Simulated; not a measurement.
SnS, pressure series

Base system: SnS in the GeS type structure (space group Pnma, No. 62).

```cif
data_S4Sn4
_chemical_formula_sum 'Sn4 S4'
_space_group_name_H-M_alt 'Pnma'
_space_group_IT_number 62
_space_group_name_Hall '-P 2ac 2n'
_cell_length_a 11.15496
_cell_length_b 3.99977
_cell_length_c 4.26144
_cell_angle_alpha 90.000
_cell_angle_beta 90.000
_cell_angle_gamma 90.000
loop_
_space_group_symop_operation_xyz
  'x, y, z'
  '-x, -y, -z'
  '-x+1/2, -y, z+1/2'
  'x+1/2, y, -z+1/2'
  'x+1/2, -y+1/2, -z+1/2'
  '-x+1/2, y+1/2, z+1/2'
  '-x, y+1/2, -z'
  'x, -y+1/2, z'
loop_
_atom_site_label
_atom_site_type_symbol
_atom_site_symmetry_multiplicity
_atom_site_Wyckoff_symbol
_atom_site_fract_x
_atom_site_fract_y
_atom_site_fract_z
_atom_site_occupancy
Sn1 Sn 4 c 0.38159 0.25000 0.38818 1
S1 S 4 c 0.14713 0.25000 0.47527 1
```

Cell and atoms are relaxed at each pressure.

All numbers come from PBE-D3(BJ) (PAW; 420 eV plane waves; spin-orbit coupling left out).

Two rows of this table had their results exchanged by mistake.

```csv
pressure,volume per atom (Å³),shortest distance (Å),band gap
pressure −2 GPa,28.84,2.658,1.39 eV
pressure −1 GPa,24.53,2.650,0.81 eV
pressure 2.1 GPa,20.32,2.571,zero
pressure 4.5 GPa,21.66,2.604,0.13 eV
pressure 9 GPa,22.62,2.624,0.45 eV
pressure 15 GPa,19.12,2.545,zero
pressure 22.5 GPa,18.05,2.516,zero
pressure 30 GPa,17.22,2.489,zero
```

### Question
Which two?

### Answer
The rows for pressure 2.1 GPa and pressure 9 GPa: the volume has to fall steadily with pressure, so 22.62 Å³ belongs to pressure 2.1 GPa and 20.32 Å³ to pressure 9 GPa.

The mesh was chosen for an insulator and is coarse for the gapless case. Load acts through the strain it causes; cell and atoms are relaxed under it. No phonon test of stability was made. Competing high-pressure phases were not computed. The final runs are not spin-polarised. Along this pressure series the structure jumps between pressure 9 GPa and pressure 15 GPa; cells beyond that are another form of it. The program warned that a D3 coordination switch lies within reach, so dispersion energies are less smooth here. A zero or small gap of SnS under pressure 4.5 GPa, SnS under pressure 9 GPa, SnS under pressure 15 GPa and SnS under pressure 22.5 GPa can be the functional's error rather than a property of the material.
